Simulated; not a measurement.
A user runs the unnamed code on Ru (P1, 4 atoms in the cell) and asks whether the run is sound. The aim is a self-consistent single point with DFT, PBE, plane waves, PAW files.

Cell that was meant: a = 2.6861 Å, b = 2.6861 Å, c = 8.6425 Å, α = 90.00°, β = 90.00°, γ = 120.00°.

Part of the input:

Unnamed-code input:
```yaml
    - { symbol: Ru, position: [0.027499, 0.015317, 0.502942] }
    - { symbol: Ru, position: [0.319244, 0.706858, 0.248721] }
    - { symbol: Ru, position: [0.661473, 0.266383, 0.749149] }
basis:
  ecutwfc: 125.0
kpoints:
  mp_grid: { grid: [11, 11, 3] }
hamiltonian:
```

The program printed (abridged):

```
   [... lines left out ...]
Bands: 39, of which v1, the nominal top of the filled ones, is band 32 counted from 1 (31 counted from 0)
Symmetry: 1 space group operations
Space group: P1 (ITA 1), of the structure as read, at distance tolerance 3.8e-5 Å
k-points: 182 of 363 (time reversal used)
Initial density: superposition of atomic densities (chi_scale 0.1, normalization cell)
Initial wavefunctions: pseudopotential atomic-orbital guess
Eigensolver: davidson
Functional: x = pbe(κ = 0.804, μ = 0.2195149727645171), c = pbe(β = 0.06672455060314922)
SCF iter   1: F=—  HF=-23359.587910 eV  |F-HF|=—  |Δ(HF+E_count)|=         —  Δρ=5.52e-1  dr2=1.32e2  ethr=3.10e-3  ⟨swp⟩=5.9  Hψ=27165  notcnv=0
all-band conjugate gradients solve this SCF's bands
preconditioner: auto → Kerker (q_TF=auto, 2.807 Å⁻¹)
SCF iter   2: F=—  HF=-23310.954172 eV  |F-HF|=—  |Δ(HF+E_count)|=    4.86e1  S|Δr|=    0.00e0  Δρ=3.33e-1  dr2=4.74e1  ethr=3.10e-3  ⟨swp⟩=2.7  Hψ=16434  notcnv=0  defer=278
   [... lines left out ...]
SCF iter   6: F=—  HF=-23284.145764 eV  |F-HF|=—  |Δ(HF+E_count)|=   2.26e-5  S|Δr|=    0.00e0  Δρ=1.02e-4  dr2=1.04e-5  ethr=6.18e-7  ⟨swp⟩=2.1  Hψ=10031  notcnv=0  defer=250
SCF iter   7: F=—  HF=-23284.145643 eV  |F-HF|=—  |Δ(HF+E_count)|=   1.21e-4  S|Δr|=    0.00e0  Δρ=2.85e-5  dr2=1.29e-6  ethr=1.62e-8  ⟨swp⟩=2.0  Hψ=9796  notcnv=0  defer=250
SCF iter   8: F=-23284.145643 eV  HF=-23284.145643 eV  |F-HF|=5.70e-8  |Δ(HF+E_count)|=   1.07e-7  S|Δr|=    0.00e0  Δρ=8.07e-6  dr2=8.08e-8  ethr=1.56e-10  ⟨swp⟩=7.2  Hψ=26120  notcnv=0
SCF 1 converged in 8 iterations: F = -23284.145643 eV  dr2 = 8.08e-8
Stability not checked (fill_not_monotonic)
Free energy (F): -23284.145643 eV
Internal energy: -23284.146452 eV  (E = F + TS)
E sigma→0 (E₀):  -23284.145913 eV
Entropy (-TS):   0.000809 eV (0.202 meV/atom)
Fermi energy:    26.629245 eV
--- Forces (eV/Å), atoms counted from 1 ---
  atom   1  Ru     0.43454732    -1.13742464    -1.03347784
  atom   2  Ru    -1.31450826    -0.84565118    -2.95200507
  atom   3  Ru     2.24314736    -1.54714894     2.32399808
  atom   4  Ru    -1.36322068     3.53015206     1.66149344
--- Stress (GPa, compression-positive) ---
      241.033178     -12.299997      -0.423251
      -12.299997     183.972273      -0.168942
       -0.423251      -0.168942     204.669824
  P = ⅓ Tr σ = 209.8918 GPa (2098.918 kbar)
  The stress holds the Pulay correction. Without it, at fixed plane waves, as pw.x and ABINIT print it: P = -1633.4392 GPa
```

Is anything amiss in this input, and did it matter?

The run is not sound. The fault is a basis or grid far too coarse for these potentials. The error of an incomplete plane-wave basis or grid does not cancel at such settings. To fix it, restore the cutoff that the potentials need and check convergence. The run converged in 8 iterations without an error; against the sound input the free energy rises by 57.6 eV/atom, the pressure goes from 8.91 to 209.9 GPa and the largest force goes from 1.264 to 4.133 eV/Å. At a fixed set of plane waves, without the program's Pulay estimate, the pressure is -1633.44 GPa against 8.67 GPa.

An input that runs soundly differs in these lines (not the only fix; some lines may just follow from the change or write a value another way):
```diff
-basis:
-  ecutwfc: 125.0
```

With that input, the run converged in 8 iterations: free energy E − TS (on the zero of these files) -23514.3757 eV; Fermi level (on the code's own zero) 23.46 eV; pressure 8.91 GPa; largest force (vector length) 1.264 eV/Å (DFT, PBE, plane waves, PAW files).

On the sound input: the starting cell was generated: these elements placed on a structure prototype, without a prior relaxation; it need not be a known phase or ordering of this composition. Its atoms were displaced at random from the sites of space group no. 194. Spin polarisation is off. With a pressure of about 9 GPa the cell is away from its equilibrium volume at this level. Forces in this geometry exceed 1 eV/Å. The unnamed code's pressure includes its estimate of the finite-basis (Pulay) stress.
